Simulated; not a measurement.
An input (PBE, no SOC):

Input:
```yaml
crystal:
  lattice:
    - [0, 2.52000194, 2.52000194]
    - [2.5923259957, 0, 2.52000194]
    - [2.5923259957, 2.52000194, 0]
  atoms:
    - { symbol: Pb, position: [0, 0, 0] }
basis: { ecutwfc: 420, ecutrho_ratio: 4, xc_grid: 2, fft_grid_basis: typed }
kpoints: { mp_grid: { grid: [23, 23, 23] } }
hamiltonian:
  xc: pbe
  dispersion: none
  pseudopotentials: { kind: paw }
scf: { occupations: { method: fermi_dirac, width: 0.1 }, convergence: { dr2_threshold: 0.0000000001 } }
relax: { f_tol: 0.005, max_steps: 50 }
output: { forces: true, stress: true }
checkpoint: { write: state.ck, write_every: 1000 }
```

### Question
Which symmetry and how many k-points will the program report, and about how many plane waves at Γ?

### Answer
Space group I4/mmm (ITA 139) with 16 operations, k-points 936 of 12167, and 625 plane waves at Γ.

### Question
And the final pressure?

### Answer
-1.03 GPa (compression positive).

The cells carry an imposed strain or load. Stability against distortions was not tested. The cell was made from Pb in the fcc (Cu type) structure (space group Fm-3m, No. 225) by this change: uniaxial strain ε_xx = +2.87 %.
